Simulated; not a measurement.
The reference is LiNbO2 (space group P6_3/mmc, No. 194; a = 2.8921 Å, c = 10.3926 Å).

Perturbation: hydrostatic tension (pressure −2 GPa).

Levels (PAW): PBEsol (420 eV, scalar-relativistic without spin-orbit coupling); PBEsol+SOC (420 eV, with spin-orbit coupling).

The geometry is relaxed with PBEsol.

| Property | Value |
|---|---|
| PBEsol band gap | 1.65 eV |
| PBEsol pressure | -20.0 kbar |
| PBEsol width of the top valence band | 1.44 eV |

With PBEsol+SOC at the same geometry, the band gap decreases by 0.05 eV to 1.60 eV; the pressure remains -20.0 kbar; the width of the top valence band is nearly the same (1.44 eV against 1.42 eV).

Single points use the geometry relaxed with PBEsol. Differences between runs with and without spin-orbit coupling are approximate. Load acts through the strain it causes; cell and atoms are relaxed under it. No phonon test of stability was made.
